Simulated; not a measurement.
# TiN, response to strain

Take TiN in the rock salt structure (space group Fm-3m, No. 225; a = 4.2044 Å; relaxed with 0.1 eV smearing) as the base. Axes: x, y, z lie along the cube axes.

Strains are applied to the cell and any free atomic positions relax; under biaxial strain the out-of-plane vector relaxes too.

Level of theory: PBEsol, spin-orbit coupling left out, earlier PAW set.

Notes on the quantities. pressure: mean of the normal stresses, compression positive; energy relative to the base: free energy F.

```csv
variant,volume per atom,space group,pressure,energy relative to the base
base,9.29 Å³,Fm-3m (No. 225),0.0 GPa,0 meV/atom
"biaxial strain −2.42 %, plane normal [001], relaxed out of plane",8.93 Å³,I4/mmm (No. 139),13.6 GPa,+27 meV/atom
"biaxial strain −1.02 %, plane normal [001], relaxed out of plane",9.14 Å³,I4/mmm (No. 139),5.2 GPa,+4.5 meV/atom
"biaxial strain +2.46 %, plane normal [110], relaxed out of plane",9.61 Å³,Immm (No. 71),-9.3 GPa,+21 meV/atom
"biaxial strain −0.29 %, plane normal [111], relaxed out of plane",9.26 Å³,R-3m (No. 166),1.1 GPa,+0.3 meV/atom
uniaxial strain ε_xx = +3.85 %,9.65 Å³,I4/mmm (No. 139),-9.6 GPa,+24 meV/atom
uniaxial strain ε_yy = +0.73 %,9.36 Å³,I4/mmm (No. 139),[?],[?]
uniaxial strain ε_yy = +3.85 %,9.65 Å³,I4/mmm (No. 139),-9.6 GPa,+24 meV/atom
uniaxial strain ε_yy = +4.99 %,9.75 Å³,I4/mmm (No. 139),-11.8 GPa,+38 meV/atom
tensor shear ε_yz = −1.40 %,9.29 Å³,Immm (No. 71),0.1 GPa,+3.9 meV/atom
```

Problem. What belongs in the blanks?

Solution. 
- uniaxial strain ε_yy = +0.73 %, pressure: -2.1 GPa
- uniaxial strain ε_yy = +0.73 %, energy relative to the base: +1.0 meV/atom

A biaxial case was relaxed in a doubled cell and then solved in the primitive one. No phonon test of stability was made. All final runs are without spin polarisation. An odd electron count without spin: TiN.
